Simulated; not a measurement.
We consider cubic perovskite CsHgCl3, described by PBEsol-D3(BJ) (PAW).

Numerical settings: plane-wave cutoff 520 eV, 10×10×10 k mesh, Fermi–Dirac smearing 0.05 eV, scalar-relativistic PAW data made under PBE.

A third-order Birch–Murnaghan fit to the energies gives V0 = 28.275 Å³/atom, B0 = 37.9 GPa, B′ = 5.2.

```
V (Å³/atom)  P (GPa)
-----------  -------
26.582         2.741
27.148         1.712
27.713           [?]
28.279        -0.005
28.844        -0.717
29.410           [?]
29.976        -1.901
```

Task: Estimate the withheld pressures from this fit; the answers are the runs' own values.

Result: 
- 27.713, P (GPa): 0.800
- 29.410, P (GPa): -1.346

The formula P = (3/2) B0 (x^(7/3) − x^(5/3)) [1 + (3/4)(B′ − 4)(x^(2/3) − 1)] with x = V0/V meets the computed pressures within 0.01 GPa when these rounded values are put in.

Measured, for comparison: equilibrium volume per atom 31.67 Å³/atom (temperature not stated, not corrected to a static lattice; as tabulated in Moreira and Dias (2007), arXiv:cond-mat/0703451). Computed (rounded) less measured: equilibrium volume per atom -10.7 %. For the largest miss, another phase or state or a fault of the measured value is possible beside the level's own.

Note: the relaxation could not lower the start's symmetry, so the cell can be a saddle point above a distorted one; the volume lies 10.7 % below the measured one.

Spin–orbit coupling is not included; it can open a gap where bands touch, and shift volumes and moduli.

Cost on a shared machine: around 4 core-minutes (rough).

The program is an electronic-structure code.
